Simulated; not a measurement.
Smallest direct gap on the k points sampled of ZnS (P3m1, No. 156, 40 atoms in the cell; start mp-557418; a measured phase of this formula has another space group) at several levels of theory

No measured value is used here.

```csv
level (code),value (eV)
LDA,2.15
PBEsol,2.11
r²SCAN,2.72
r²SCAN+rVV10,2.73
```

Computed values are for a static lattice.  Each level is taken at its own relaxed cell. Cutoffs differ between the levels. The program's density-functional and Hartree–Fock values are scalar-relativistic unless marked +SOC, with PAW data made under PBE.

A start named mp-… is a Materials Project structure, which need not be a measured phase.

The program is an electronic-structure code.
